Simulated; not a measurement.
## Response to strain in WSe2

Base system: WSe2 (space group P6_3/mmc, No. 194; layered, stacked along the Cartesian z axis).

```
CELL_PARAMETERS angstrom
      3.27904     0.00000     0.00000
     -1.63952     2.83973     0.00000
      0.00000     0.00000    12.78623
ATOMIC_POSITIONS crystal
  W  0.66667 0.33333 0.75000
  W  0.33333 0.66667 0.25000
  Se 0.66667 0.33333 0.38172
  Se 0.33333 0.66667 0.88172
  Se 0.33333 0.66667 0.61828
  Se 0.66667 0.33333 0.11828
```

Cartesian axes are those of the cell as printed.

Strains are applied to the cell and any free atomic positions relax.

Method: PBE-D3(BJ)/PAW, no spin-orbit coupling.

```json
[
 {"variant": "base", "band gap": "0.87 eV", "volume per atom": "19.84 Å³", "largest internal atomic displacement": "–", "width of the top valence band": "1.52 eV", "hole mass": "1.3 mₑ along c, 0.70 mₑ across (at Γ)"},
 {"variant": "uniaxial strain ε_zz = +0.60 %", "band gap": "0.90 eV", "volume per atom": "19.96 Å³", "largest internal atomic displacement": "below 0.01 Å", "width of the top valence band": "1.50 eV", "hole mass": "1.2 mₑ along z, 0.74 mₑ across (at Γ)"},
 {"variant": "uniaxial strain ε_zz = +1.20 %", "band gap": "0.93 eV", "volume per atom": "20.08 Å³", "largest internal atomic displacement": "0.018 Å", "width of the top valence band": "1.48 eV", "hole mass": "1.2 mₑ along z, 0.78 mₑ across (at Γ)"},
 {"variant": "uniaxial strain ε_zz = +1.80 %", "band gap": "0.96 eV", "volume per atom": "20.20 Å³", "largest internal atomic displacement": "0.027 Å", "width of the top valence band": "1.45 eV", "hole mass": "1.1 mₑ along z, 0.81 mₑ across (at Γ)"},
 {"variant": "uniaxial strain ε_zz = +2.40 %", "band gap": "0.99 eV", "volume per atom": "20.32 Å³", "largest internal atomic displacement": "0.037 Å", "width of the top valence band": "1.42 eV", "hole mass": "1.1 mₑ along z, 0.85 mₑ across (at Γ)"},
 {"variant": "uniaxial strain ε_zz = +3.00 %", "band gap": "1.02 eV", "volume per atom": "20.44 Å³", "largest internal atomic displacement": "0.046 Å", "width of the top valence band": "1.40 eV", "hole mass": "1.0 mₑ along z, 0.89 mₑ across (at Γ)"}
]
```

With W present, leaving out spin-orbit coupling can change the band edges. Masses are band curvatures over ±0.01 Å⁻¹ around the edge. Whether these cells are dynamically stable was not tested.
